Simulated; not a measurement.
# W, point defects

Take an 8-atom supercell of W in the bcc (W type) structure (space group Im-3m, No. 229) at its relaxed geometry as the base.

```xyz
8
Lattice="-3.1543 3.1543 3.1543 3.1543 -3.1543 3.1543 3.1543 3.1543 -3.1543" Properties=species:S:1:pos:R:3 pbc="T T T"
W      0.0000     0.0000     0.0000
W      1.5771     1.5771    -1.5771
W      1.5771    -1.5771     1.5771
W      3.1543     0.0000     0.0000
W     -1.5771     1.5771     1.5771
W      0.0000     3.1543     0.0000
W      0.0000     0.0000     3.1543
W      1.5771     1.5771     1.5771
```

One neutral defect a cell, atoms relaxed at fixed cell.

Level of theory: PBEsol, PAW, 420 eV (scalar-relativistic without spin-orbit coupling).

| case | largest displacement of a host atom from its site in the perfect cell | pressure |
|---|---|---|
| perfect supercell | – | -0.3 GPa |
| I on a W site | 0.06 Å | 11.2 GPa |
| H interstitial (started 1.58 Å from the nearest host atom) | 0.05 Å | 6.9 GPa |
| W interstitial (started 1.66 Å from the nearest host atom) | 1.61 Å | 80.9 GPa |
| Ir on a W site | 0.06 Å | -2.6 GPa |
| Li interstitial (started 1.58 Å from the nearest host atom) | 0.35 Å | 25.7 GPa |

The cell is small, so the values are those of an ordered compound at a high defect concentration; dilute-limit values will differ. All final runs are without spin polarisation.
